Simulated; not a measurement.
Surface energy of the (331) surface of fcc Al in its 1x1 cell, outermost plane spacing 0.93 Å in the ideal cut, worked from total energies, which count from the potentials' own zero.

Level of theory: PBE (plane waves to 420 eV, PAW).

Model: 12-atom slab, 10.2 Å thick at the start (thin: gaps and levels are the slab's own), 13x6x1 mesh, Fermi-Dirac 0.1 eV, dipole correction, all atoms relaxed; held to the part of the start's symmetry that mesh and held atoms allow; no spin, no spin-orbit, no U.

| quantity | value |
|---|---|
| slab, Al12 | -6447.8906 eV |
| bulk cell, Al, on the slab's in-plane mesh | -537.5019 eV |
| area of one face | 17.803 Å² |

### Question
What surface energy follows, as the mean over the slab's two faces?

### Answer
the slab holds N = 12 bulk cells, so E(slab) − N·E(bulk) = 2.132 eV. Divided by 2A = 35.61 Å² this is 59.9 meV/Å², and with 1 eV/Å² = 16.02 J/m², γ = 0.96 J/m².
